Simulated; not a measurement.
Base system: Ge in the diamond structure (space group Fd-3m, No. 227; a = 5.7612 Å). Axes: x, y, z lie along the cube axes.

Level of theory: PBE, scalar-relativistic without spin-orbit coupling.

Base values:

| Item | Result |
|---|---|
| Pressure | 0.0 GPa |
| Band gap | zero |
| Shortest interatomic distance | 2.495 Å |

The change: the cell is stretched by 0.54 % along z with no lateral relaxation; the atoms relax in the strained cell.

Task: How does this affect the pressure, band gap, shortest interatomic distance and energy relative to the base?

Result: The pressure (mean of the normal stresses, compression positive) goes from zero to -0.3 GPa; the band gap stays zero; the shortest interatomic distance rises by 0.004 Å to 2.499 Å; the energy hardly moves.

The mesh was chosen for an insulator and is coarse for the gapless case. Whether these cells are dynamically stable was not tested. A zero or small gap of Ge can be the functional's error rather than a property of the material.
